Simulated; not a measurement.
## Mo: pressure series

The parent structure is Mo in the bcc (W type) structure (space group Im-3m, No. 229; a = 3.161 Å).

Cell and atoms are relaxed at each pressure.

Calculations: PBE (plane waves to 420 eV, PAW, no spin-orbit coupling).

```tsv
P (GPa)	V (Å³/atom)
-2.01	15.913
-1.01	15.850
1.80	15.680
4.20	15.543
9.01	15.284
18.01	14.854
30.01	14.364
45.01	13.847
60.01	13.403
```

A third-order Birch–Murnaghan fit to these points gives V₀ = 15.79 Å³/atom, B₀ = 261 GPa and B₀′ = 4.1. At pressure 60 GPa the volume is 84.9 % of V₀.

Load acts through the strain it causes; cell and atoms are relaxed under it. Stability against distortions to lower symmetry was not tested. Competing phases were not computed; real molybdenum stays bcc throughout this range. The final runs are not spin-polarised.

The program is a code for electronic structure.
